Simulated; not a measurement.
Time series of an NVE run of TiN (rock salt; ideal stoichiometry), cell Ti32N32, begun in the crystal structure [in the run: it stayed crystalline; density 4.92 g/cm³, volume +10 % from the start crystal's]. All values below come from PBE (plane waves, PAW). Free energies are counted from the first row's. On the run's last frame a denser k-mesh moved the forces by 0.061 eV/Å rms, the static pressure by -0.05 GPa and the free energy by 1 meV/atom, which is about how far such values are converged.

| t (fs) | F − F0 (eV) | E_kin (eV) | P (GPa) |
|---|---|---|---|
| 0.0 | 0.000 | 18.918 | 0.03 |
| 75.0 | -1.416 | 20.333 | -1.64 |
| 150.0 | 0.087 | 18.833 | 0.78 |
| 225.0 | -0.954 | 19.873 | -0.74 |
| 300.0 | -1.123 | 20.040 | -0.83 |
| 375.0 | 0.267 | 18.656 | -1.14 |
| 450.0 | 0.103 | 18.820 | 0.63 |
| 525.0 | -1.972 | 20.889 | -2.45 |
| 600.0 | 1.542 | 17.385 | 1.28 |
| 675.0 | -0.537 | 19.455 | -1.07 |
| 750.0 | 1.163 | 17.762 | 0.09 |
| 825.0 | -1.355 | 20.276 | -1.02 |
| 900.0 | 1.286 | 17.635 | -0.28 |
| 975.0 | 3.627 | 15.299 | 2.28 |
| 1050.0 | 0.884 | 18.038 | 0.24 |
| 1125.0 | -0.168 | 19.084 | -0.07 |
| 1200.0 | 1.940 | 16.983 | 1.51 |
| 1275.0 | -1.580 | 20.500 | -2.23 |
| 1350.0 | -0.628 | 19.549 | -1.61 |
| 1425.0 | -2.201 | 21.118 | -1.28 |
| 1500.0 | -1.798 | 20.712 | -0.61 |
| 1575.0 | 1.198 | 17.724 | 0.78 |
| 1650.0 | -0.341 | 19.262 | -0.48 |
| 1725.0 | 1.046 | 17.877 | -0.29 |
| 1800.0 | -1.249 | 20.163 | -1.48 |
| 1875.0 | -1.006 | 19.927 | -3.02 |
| 1950.0 | -0.124 | 19.046 | 0.31 |
| 2025.0 | -2.908 | 21.824 | -2.44 |
| 2100.0 | 1.167 | 17.756 | 1.12 |
| 2175.0 | 1.575 | 17.347 | -1.18 |
| 2250.0 | -0.005 | 18.923 | -1.72 |
| 2325.0 | -2.020 | 20.939 | -2.09 |
| 2400.0 | -2.368 | 21.285 | -1.04 |
| 2475.0 | -0.348 | 19.267 | -1.68 |
| 2550.0 | 0.235 | 18.683 | -0.49 |
| 2625.0 | -2.242 | 21.160 | -2.89 |
| 2700.0 | -2.574 | 21.491 | -1.35 |
| 2775.0 | 0.329 | 18.590 | -1.71 |
| 2850.0 | -0.090 | 19.010 | -0.82 |
| 2925.0 | 0.498 | 18.421 | 0.17 |
| 3000.0 | 2.396 | 16.527 | 1.91 |
| 3075.0 | 1.738 | 17.181 | 0.00 |
| 3150.0 | -0.224 | 19.138 | -0.84 |
| 3225.0 | 0.273 | 18.643 | -2.23 |
| 3300.0 | -0.817 | 19.734 | -0.02 |
| 3375.0 | 0.103 | 18.813 | -0.16 |
| 3450.0 | 1.654 | 17.266 | 2.24 |
| 3525.0 | -0.279 | 19.196 | -1.15 |
| 3600.0 | 0.765 | 18.157 | 0.71 |
| 3675.0 | 0.229 | 18.691 | -0.56 |
| 3750.0 | -0.711 | 19.631 | -1.30 |
| 3825.0 | 0.372 | 18.547 | -1.84 |
| 3900.0 | 3.087 | 15.840 | 0.22 |
| 3975.0 | -0.110 | 19.029 | 0.76 |
| 4050.0 | -0.317 | 19.236 | -1.72 |
| 4125.0 | 0.703 | 18.213 | -0.46 |
| 4200.0 | -1.433 | 20.349 | -2.94 |
| 4275.0 | -2.795 | 21.707 | -0.83 |
| 4350.0 | -1.327 | 20.246 | -2.52 |
| 4425.0 | 0.186 | 18.731 | 0.38 |
| 4500.0 | -1.265 | 20.182 | -0.63 |
| 4575.0 | -1.309 | 20.228 | -1.33 |
| 4650.0 | -1.757 | 20.675 | -1.08 |
| 4725.0 | 0.394 | 18.524 | 0.50 |
| 4800.0 | 0.486 | 18.435 | -0.68 |
| 4875.0 | -1.130 | 20.047 | -1.05 |
| 4950.0 | -0.158 | 19.078 | -0.36 |

Question: Estimate the mean temperature and pressure of the run and judge its energy conservation.

Answer: With 3N − 3 = 189 degrees of freedom, T = 2⟨E_kin⟩/((3N − 3)k_B) = 2390 ± 4 K over all steps; mean pressure -0.92 ± 0.04 GPa; F + E_kin drifts by -0.01 meV/atom per ps, negligible against the kinetic energy.
